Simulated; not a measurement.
The parent structure is Ce in the fcc (Cu type) structure (space group Fm-3m, No. 225; a = 4.590 Å; relaxed with 0.1 eV smearing). Axes: x, y, z lie along the cube axes.

The values are results of PBEsol (PAW, scalar-relativistic without spin-orbit coupling), earlier PAW set, not measurements.

Now apply this change: uniaxial strain ε_yy = +1.17 %, all other strain components held at zero; the atoms relax in the strained cell.

### Question
Predict the stress tensor and what it implies for the stiffness.

### Answer
Stress of the strained cell less that of the base (GPa, compression positive):
```
   -0.4     0.0     0.0
    0.0    -0.8     0.0
    0.0     0.0    -0.4
```

Then −Δσ_ii/ε with ε = 0.0117 gives relaxed-ion elastic constants: C22 ≈ 65 GPa, C12 ≈ 36 GPa and C23 ≈ 36 GPa.

Open 4f shells without U are poorly described, and the f state was not checked. Whether these cells are dynamically stable was not tested. All final runs are without spin polarisation.
